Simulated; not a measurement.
MoSi2: point defects

Start from a 15-atom supercell of MoSi2 (space group I4/mmm, No. 139; a = 3.202 Å, c = 7.819 Å) at its relaxed geometry.

One neutral defect a cell, atoms relaxed at fixed cell.

Computed with r2SCAN (PAW, spin-orbit coupling left out).

Energy of each defect cell less the perfect cell (total energies of this code and these potentials, so they hold the added or removed atoms' own energy):

```json
[
 {"defect": "Mo on a Si site (antisite)", "ΔE (eV)": "-4324.76"},
 {"defect": "Si on a Mo site (antisite)", "ΔE (eV)": "4334.39"}
]
```

The cost of forming these two defects together, each in its own cell, needs no chemical potentials. They make an antisite pair whose atoms add up to zero MoSi2 units, so E = (-4324.76) + (4334.39) = 9.6 eV.

The supercell is small and neutral, with no finite-size correction: defects see their images. A case with no gap was solved on a k-mesh chosen for an insulator, so its energy against other cells is good to about 0.01 eV/atom. Relaxations keep the symmetry of their start, so a distortion to a lower symmetry or another phase is not found.
